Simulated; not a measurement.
# GaN with two functionals, 2 layers

Start from GaN in the zinc blende structure (space group F-43m, No. 216; a = 4.549 Å). Axes: x, y, z lie along the cube axes.

(Cell as relaxed with PBE.)

Levels (PAW, earlier PAW set): PBE (420 eV, no spin-orbit coupling); PBEsol (420 eV, spin-orbit coupling left out).

Each level relaxes its own structure.

```json
[
 {"base": "volume per atom", "PBE": "11.77 Å³", "PBEsol": "11.38 Å³"},
 {"base": "lattice parameter a", "PBE": "4.549 Å", "PBEsol": "4.498 Å"},
 {"base": "band gap", "PBE": "1.54 eV", "PBEsol": "1.70 eV"}
]
```

The change: a free-standing slab of 2 layers (4 atoms, 2 a layer) is cut normal to [110], with 15 Å of vacuum and the in-plane cell held at bulk.

```csv
quantity,PBE,PBEsol
shortest interatomic distance,1.850 Å,…
smallest direct gap,2.47 eV,…
gap character,"indirect, k = (0.100, 0.429, 0) in the run's primitive reciprocal basis → Γ",…
shift of the gap caused by the change,+0.64 eV,…
```

Problem. Given the PBE results, estimate those of PBEsol.

Solution. 
- shortest interatomic distance, PBEsol: 1.832 Å
- smallest direct gap, PBEsol: 2.52 eV
- gap character, PBEsol: indirect, k = (0.100, 0.429, 0) in the run's primitive reciprocal basis → Γ
- shift of the gap caused by the change, PBEsol: +0.58 eV

PBE's shortest interatomic distance lies 0.018 Å above PBEsol's (1.0 %); PBE's smallest direct gap lies 0.05 eV below PBEsol's; PBE's shift of the gap caused by the change lies 0.06 eV above PBEsol's; the two agree on the gap character. Neither level is exact; PBEsol is the comparison here, not a measurement.

Whether these cells are dynamically stable was not tested. This is not the structure that GaN has at room temperature and ambient pressure. Labels are those of the standard path for the cell's own space group.
